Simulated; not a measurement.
System: interstitial H in CsCl (Pm-3m) (charge state +1). Calculation: PBE, PAW (plane waves to 420 eV).

54-site cell at the relaxed PBE lattice, the Γ point alone, smearing 0.01 eV, spin-restricted, no finite-size correction. Static, classical nuclei. Spin-orbit coupling is left out. The charge state is imposed; whether it is stable for some Fermi level was not computed. Sites that were not tried may lie lower.

Barriers: single points on a 2×2×2 k-point mesh shifted by half a step at the bands' geometries.

The step: several atoms move together, H the farthest; the atom moves 2.97 Å along (-0.50, -0.50, 0.00) of the unit cell; the moving atom starts with neighbours Cl at 1.57, Cl at 1.58 Å and ends with Cl at 1.57, Cl at 1.58 Å.

### Question
What is the computed migration barrier of this step (PBE, PAW)?

### Answer
0.52 eV, the same both ways. At the saddle the moving atom has neighbours Cl at 1.30 Å. The saddle point's order was not checked, and it lies on a symmetry element of the cell, where a band can be held.
